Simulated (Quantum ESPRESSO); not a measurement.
## Input and output of a self-consistent single point for SbPd₂ (Cmc2_1, 12 atoms in the cell) (Quantum ESPRESSO)

Method of the run: LDA (PZ), PSlibrary PAW (LDA) pseudopotentials (plane waves; Quantum ESPRESSO 7.5).

This input was run:

```fortran
&CONTROL
    calculation = 'scf'
    prefix = 'sbpd2'
    outdir = './work'
    pseudo_dir = './'
    verbosity = 'high'
    tprnfor = .true.
    tstress = .true.
/
&SYSTEM
    ibrav = 0
    nat = 12
    ntyp = 2
    ecutwfc = 40
    ecutrho = 480
    occupations = 'smearing'
    smearing = 'mp'
    degauss = 0.0147
/
&ELECTRONS
    conv_thr = 1.0e-11
/
ATOMIC_SPECIES
Sb   121.7600  Sb.pz-n-kjpaw_psl.1.0.0.UPF
Pd   106.4200  Pd.pz-n-kjpaw_psl.1.0.0.UPF
CELL_PARAMETERS {angstrom}
   1.6997660000    -8.6367230000     0.0000000000
   1.6997660000     8.6367230000     0.0000000000
   0.0000000000     0.0000000000     6.8538080000
ATOMIC_POSITIONS {bohr}
Sb    3.2120922159   -1.8752876206   10.3859349645
Sb    3.2120922159    1.8752876206    3.9100249491
Sb    3.2120922159    9.6395332852    3.5437474786
Sb    3.2120922159   -9.6395332852   10.0196574940
Pd    3.2120922159  -15.0695436539   12.9013079327
Pd    3.2120922159   15.0695436539    6.4253979173
Pd    3.2120922159   10.6005161842   11.5749120433
Pd    3.2120922159  -10.6005161842    5.0990020279
Pd    3.2120922159    5.5582937516    0.6133981967
Pd    3.2120922159   -5.5582937516    7.0893082120
Pd    3.2120922159   -2.8173381120    2.2411829381
Pd    3.2120922159    2.8173381120    8.7170929535
K_POINTS {automatic}
7 7 4  1 1 1
```

The program printed (abridged):

```
     file Sb.pz-n-kjpaw_psl.1.0.0.UPF: wavefunction(s)  5S renormalized
     file Pd.pz-n-kjpaw_psl.1.0.0.UPF: wavefunction(s)  5S 5P 4D renormalized
     Message from routine setup:
     using ibrav=0 with symmetry is DISCOURAGED, use correct ibrav instead
     G-vector sticks info
     --------------------
     sticks:   dense  smooth     PW     G-vecs:    dense   smooth      PW
     Sum        3999    1329    453               241181    46333    9027

     bravais-lattice index     =            0
     lattice parameter (alat)  =      16.6341  a.u.
     unit-cell volume          =    1357.9903 (a.u.)^3
     number of atoms/cell      =           12
     number of atomic types    =            2
     number of electrons       =       100.00
     number of Kohn-Sham states=           60
     kinetic-energy cutoff     =      40.0000  Ry
     charge density cutoff     =     480.0000  Ry
     scf convergence threshold =      1.0E-11
     mixing beta               =       0.7000
     number of iterations used =            8  plain     mixing
     Exchange-correlation= SLA  PZ   NOGX NOGC
                           (   1   1   0   0   0   0   0)

     crystal axes: (cart. coord. in units of alat)
               a(1) = (   0.193103  -0.981179   0.000000 )
               a(2) = (   0.193103   0.981179   0.000000 )
               a(3) = (   0.000000   0.000000   0.778630 )

     reciprocal axes: (cart. coord. in units 2 pi/alat)
               b(1) = (  2.589297 -0.509591  0.000000 )
               b(2) = (  2.589297  0.509591 -0.000000 )
               b(3) = ( -0.000000  0.000000  1.284307 )

     ./Sb.pz-n-kjpaw_psl.1.0.0.UPF
     Pseudo is Projector augmented-wave + core cor, Zval =  5.0
     Shape of augmentation charge: PSQ
     Using radial grid of 1243 points,  6 beta functions with:
     Q(r) pseudized with 0 coefficients

     ./Pd.pz-n-kjpaw_psl.1.0.0.UPF
   [... lines left out ...]
         5        Pd     tau(   5) = (  0.9616600  0.0383400  0.9961000  )
         6        Pd     tau(   6) = (  0.0383400  0.9616600  0.4961000  )
         7        Pd     tau(   7) = (  0.1752500  0.8247500  0.8936900  )
         8        Pd     tau(   8) = (  0.8247500  0.1752500  0.3936900  )
         9        Pd     tau(   9) = (  0.3297200  0.6702800  0.0473600  )
        10        Pd     tau(  10) = (  0.6702800  0.3297200  0.5473600  )
        11        Pd     tau(  11) = (  0.5863100  0.4136900  0.1730400  )
        12        Pd     tau(  12) = (  0.4136900  0.5863100  0.6730400  )

     number of k points=    32  Methfessel-Paxton smearing, width (Ry)=  0.0147
                       cart. coord. in units 2pi/alat
        k(    1) = (   0.3698995   0.0000000   0.1605384), wk =   0.0408163
        k(    2) = (   0.3698995   0.0000000   0.4816153), wk =   0.0408163
        k(    3) = (   0.7397990   0.0727987   0.1605384), wk =   0.0816327
   [... 29 lines left out ...]

     Dense  grid:   241181 G-vectors     FFT dimensions: ( 120, 120,  96)

     Smooth grid:    46333 G-vectors     FFT dimensions: (  72,  72,  54)

     Initial potential from superposition of free atoms

     starting charge      99.9948, renormalised to     100.0000
     Self-consistent Calculation

     iteration #  1     ecut=    40.00 Ry     beta= 0.70
     Davidson diagonalization with overlap

---- Real-time Memory Report at c_bands before calling an iterative solver
           884 MiB given to the printing process from OS
           365 MiB allocation reported by mallinfo(arena+hblkhd)
------------------
     ethr =  1.00E-02,  avg # of iterations =  2.3

     Threshold (ethr) on eigenvalues was too large:
     Diagonalizing with lowered threshold

     Davidson diagonalization with overlap

---- Real-time Memory Report at c_bands before calling an iterative solver
          1076 MiB given to the printing process from OS
           404 MiB allocation reported by mallinfo(arena+hblkhd)
------------------
     ethr =  1.87E-04,  avg # of iterations =  4.8

     total energy              =   -3919.11949038 Ry
     estimated scf accuracy    <       0.29517648 Ry

     iteration #  2     ecut=    40.00 Ry     beta= 0.70
     Davidson diagonalization with overlap

   [... lines left out ...]
------------------
     ethr =  2.95E-04,  avg # of iterations =  2.0

     total energy              =   -3919.16963482 Ry
     estimated scf accuracy    <       0.42014221 Ry

   [... 11 blocks of this kind left out ...]

     iteration # 15     ecut=    40.00 Ry     beta= 0.70
     Davidson diagonalization with overlap

---- Real-time Memory Report at c_bands before calling an iterative solver
          1085 MiB given to the printing process from OS
           390 MiB allocation reported by mallinfo(arena+hblkhd)
------------------
     ethr =  6.13E-13,  avg # of iterations =  1.9

     total energy              =   -3919.23506082 Ry
     estimated scf accuracy    <          2.1E-11 Ry

     iteration # 16     ecut=    40.00 Ry     beta= 0.70
     Davidson diagonalization with overlap

---- Real-time Memory Report at c_bands before calling an iterative solver
          1085 MiB given to the printing process from OS
           390 MiB allocation reported by mallinfo(arena+hblkhd)
------------------
     ethr =  1.00E-13,  avg # of iterations =  1.8
     End of self-consistent calculation

          k = 0.3699 0.0000 0.1605 (  5816 PWs)   bands (ev):

     0.8815   1.9141   1.9828   2.2191   6.4059   6.6059   6.8387   7.3315
     7.6944   8.0613   8.1596   8.3236   8.4173   8.5530   8.5810   8.7241
     8.8128   8.8364   8.9792   9.0467   9.1983   9.2045   9.3521   9.3533
     9.4915   9.5440   9.8398   9.8808   9.9606  10.0360  10.1101  10.2736
    10.2784  10.4348  10.4605  10.5739  10.6318  10.6802  10.8467  10.9023
    10.9698  11.1885  11.2115  11.3589  11.4032  11.5815  11.7749  12.0534
    12.3389  12.7074  14.0351  14.0566  14.7543  14.9158  15.8695  15.8879
    16.1158  16.6255  18.1379  18.6382

     occupation numbers
     1.0000   1.0000   1.0000   1.0000   1.0000   1.0000   1.0000   1.0000
     1.0000   1.0000   1.0000   1.0000   1.0000   1.0000   1.0000   1.0000
     1.0000   1.0000   1.0000   1.0000   1.0000   1.0000   1.0000   1.0000
     1.0000   1.0000   1.0000   1.0000   1.0000   1.0000   1.0000   1.0000
     1.0000   1.0000   1.0000   1.0000   1.0000   1.0000   1.0000   1.0000
     1.0000   1.0000   1.0000   1.0000   1.0000   1.0000   1.0000   1.0000
     1.0000   1.0081  -0.0000  -0.0000  -0.0000  -0.0000  -0.0000  -0.0000
    -0.0000  -0.0000  -0.0000  -0.0000

          k = 0.3699 0.0000 0.4816 (  5823 PWs)   bands (ev):

     1.1777   1.6506   2.0045   2.1086   6.2666   6.4490   6.8537   7.3071
     7.6510   7.9319   8.2197   8.3169   8.4499   8.4559   8.7284   8.7321
     8.8295   8.8466   9.1103   9.1145   9.1912   9.2358   9.3051   9.4205
     9.4796   9.5441   9.8614   9.8854   9.9681  10.0978  10.1320  10.2455
    10.3134  10.3267  10.5208  10.6013  10.6733  10.7072  10.8156  10.8418
    10.9877  11.1137  11.1894  11.2163  11.3638  11.4923  12.1223  12.4882
    13.1410  13.2818  14.0096  14.2143  14.6203  14.6463  15.3641  15.3971
    16.2491  16.3150  17.2010  17.6106

     occupation numbers
     1.0000   1.0000   1.0000   1.0000   1.0000   1.0000   1.0000   1.0000
     1.0000   1.0000   1.0000   1.0000   1.0000   1.0000   1.0000   1.0000
     1.0000   1.0000   1.0000   1.0000   1.0000   1.0000   1.0000   1.0000
   [... lines left out ...]
     the Fermi energy is    13.1064 ev
!    total energy              =   -3919.23506082 Ry
   [... lines left out ...]

     convergence has been achieved in  16 iterations

     Forces acting on atoms (cartesian axes, Ry/au):

     atom    1 type  1   force =     0.00000000    0.00156846   -0.00017779
     atom    2 type  1   force =     0.00000000   -0.00156846   -0.00017779
     atom    3 type  1   force =    -0.00000000   -0.00175427   -0.00181676
     atom    4 type  1   force =     0.00000000    0.00175427   -0.00181676
     atom    5 type  2   force =     0.00000000    0.00232481   -0.00215103
     atom    6 type  2   force =     0.00000000   -0.00232481   -0.00215103
     atom    7 type  2   force =     0.00000000    0.00079902    0.00105300
     atom    8 type  2   force =     0.00000000   -0.00079902    0.00105300
     atom    9 type  2   force =     0.00000000   -0.00289945    0.00203208
     atom   10 type  2   force =     0.00000000    0.00289945    0.00203208
     atom   11 type  2   force =     0.00000000   -0.00082462    0.00106049
     atom   12 type  2   force =     0.00000000    0.00082462    0.00106049

     Total force =     0.008365     Total SCF correction =     0.000003

          total   stress  (Ry/bohr**3)                   (kbar)     P=       -9.41
  -0.00009956   0.00000000   0.00000000          -14.65        0.00        0.00
  -0.00000000  -0.00004654   0.00000000           -0.00       -6.85        0.00
   0.00000000   0.00000000  -0.00004580            0.00        0.00       -6.74

   JOB DONE.
```

The run converged in 16 iterations.

The starting cell comes from a database of computed structures (which also holds hypothetical and non-ambient phases and stackings), without a prior relaxation at this level. Its lattice was rescaled by a random factor within 2.5 % of one. Spin polarisation is off.

Cost on one core of a shared machine: roughly 9 min.
